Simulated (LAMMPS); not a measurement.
Symmetric tilt boundaries about [1-10] in Si (diamond structure) at 0 K, each the lowest of many starting structures.

Model: classical force field (static), pair style sw, file Si.sw (LAMMPS).

| rotation (°) | energy | Σ | excess volume | plane |
|---|---|---|---|---|
| 38.9 | 0.908 J/m² | 9 | 0.09 Å | (114) |
| 70.5 | 0.938 J/m² | 3 | 0.30 Å | (112) |
| 86.6 | 0.726 J/m² | 17 | 0.04 Å | (223) |
| 130 | 0.618 J/m² | 11 | 0.07 Å | (332) |

Caution: the lowest energy was reached by under three starts, so a lower structure may have been missed.
